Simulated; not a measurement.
Consider F vacancy in CaSnF6 (R-3), charge state +1. All values below come from PBE, PAW (plane waves to 420 eV).

Cell of 96 host sites held at the relaxed PBE lattice; the Γ point alone; Fermi-Dirac width 0.01 eV, spin-restricted; finite-size errors left in. No zero-point or tunnelling terms. The charge state is imposed; whether it is stable for some Fermi level was not computed. Forms of the defect that were not tried may lie lower.

Barriers: single points on a 2×2×2 k-point mesh shifted by half a step along c at the bands' geometries.

The step: one F atom jumps into the vacancy from a nearby F site. Atoms about the jump, Cartesian Å from the middle of the jump, before and after:

```
atom     x0     y0     z0     x1     y1     z1
----  -----  -----  -----  -----  -----  -----
F1     0.13   0.72  -1.02  -0.13  -0.72   1.02
Sn2   -1.61   0.29  -0.21  -1.67   0.07   0.10
F3    -1.18   1.60   1.19  -1.17   1.79   0.91
F4    -1.52  -1.44  -1.13  -1.52  -1.39  -1.20
F5     2.97  -0.57   1.03   2.96  -0.49   1.03
F6    -2.81   1.32  -1.31  -2.59   1.09  -1.30
F7    -2.79  -0.57   1.09  -3.16  -0.46   1.20
Ca8    1.80  -1.69   2.60   1.59  -1.62   2.45
F9     3.25   1.10  -1.24   3.20   1.07  -1.29
Ca10   1.58   1.88  -2.57   1.75   2.03  -2.72
F11    1.69  -3.43   1.18   1.69  -3.42   1.09
F12    1.31   0.28   3.58   1.35   0.23   3.72
F13    1.38   3.69  -1.22   1.36   3.61  -1.14
F14    1.69   0.01  -3.81   1.68   0.08  -3.83
```

Question: Give the saddle-point geometry and the barrier.

Answer: 
| atom | x | y | z |
|---|---|---|---|
| F1 | 0.25 | -0.02 | -0.12 |
| Sn2 | -1.68 | 0.16 | -0.10 |
| F3 | -1.50 | 1.76 | 1.03 |
| F4 | -1.85 | -1.46 | -1.22 |
| F5 | 3.09 | -0.54 | 1.05 |
| F6 | -2.59 | 1.22 | -1.46 |
| F7 | -2.81 | -0.65 | 1.25 |
| Ca8 | 1.74 | -1.63 | 2.49 |
| F9 | 3.30 | 1.09 | -1.27 |
| Ca10 | 1.71 | 1.95 | -2.63 |
| F11 | 1.60 | -3.36 | 1.08 |
| F12 | 1.29 | 0.28 | 3.58 |
| F13 | 1.32 | 3.58 | -1.13 |
| F14 | 1.64 | 0.03 | -3.77 |
It lies 0.13 eV above the start and 0.13 eV above the end. The check of the saddle point's order was inconclusive.
